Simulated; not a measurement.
Pressure series in CoAs

Consider CoAs (space group Pnma, No. 62; a = 5.2375 Å, b = 3.4276 Å, c = 5.7247 Å; non-magnetic; a cell from a computed database, its experimental status unchecked).

Cell and atoms are relaxed at each pressure.

Calculations: DFT with PBEsol, PAW potentials and a 420 eV plane-wave cutoff, no spin-orbit coupling.

Notes on the quantities. enthalpy: H = E + PV relative to the base's energy.

| variant | enthalpy | shortest interatomic distance | density |
|---|---|---|---|
| base | – | 2.278 Å | 8.65 g/cm³ |
| pressure −2 GPa | -0.16 eV/atom | (withheld) | 8.55 g/cm³ |
| pressure −1 GPa | -0.08 eV/atom | 2.281 Å | 8.60 g/cm³ |
| pressure 0.3 GPa | +0.02 eV/atom | 2.277 Å | 8.67 g/cm³ |
| pressure 0.7 GPa | +0.06 eV/atom | 2.276 Å | 8.69 g/cm³ |
| pressure 1.5 GPa | +0.12 eV/atom | 2.274 Å | (withheld) |
| pressure 3 GPa | +0.24 eV/atom | (withheld) | 8.79 g/cm³ |
| pressure 5 GPa | +0.40 eV/atom | 2.265 Å | 8.88 g/cm³ |
| pressure 7.5 GPa | +0.59 eV/atom | 2.259 Å | 8.99 g/cm³ |
| pressure 10 GPa | +0.78 eV/atom | 2.253 Å | 9.09 g/cm³ |

Task: Fill in the withheld entries from the trend.

Result: 
- pressure −2 GPa, shortest interatomic distance: 2.284 Å
- pressure 1.5 GPa, density: 8.72 g/cm³
- pressure 3 GPa, shortest interatomic distance: 2.270 Å

Load acts through the strain it causes; cell and atoms are relaxed under it. No phonon test of stability was made. Competing high-pressure phases were not computed. Seeded moments were not kept for the base. All final runs are without spin polarisation.
